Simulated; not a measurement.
Start of a relaxation of a one-dimensional Rb body, 2 atoms a period:

```yaml
crystal:
  lattice:
    - [14.00000, 0.00000, 0.00000]
    - [0.00000, 11.00000, 0.00000]
    - [0.00000, 0.00000, 6.89778]
  atoms:
    - { symbol: Rb, position: [0.39664, 0.50000, 0.00000] }
    - { symbol: Rb, position: [0.60336, 0.50000, 0.50000] }
```

All values below come from PBE (plane waves to 420 eV, PAW). Mesh 1×1×44. No spin polarisation. It repeats along c; a and b span vacuum. A hypothetical model. On relaxing, bonds broke or formed, so the name tells the start alone. Fermi–Dirac width 0.02 eV. Atoms and the period are free.

Task: What does it relax into, and how much energy is released?

Result: The free energy falls by 0.119 eV a period.

```yaml
crystal:
  lattice:
    - [14.00000, 0.00000, 0.00000]
    - [0.00000, 11.00000, 0.00000]
    - [0.00000, 0.00000, 4.70861]
  atoms:
    - { symbol: Rb, position: [0.34630, 0.50000, 0.00000] }
    - { symbol: Rb, position: [0.65370, 0.50000, 0.50000] }
```
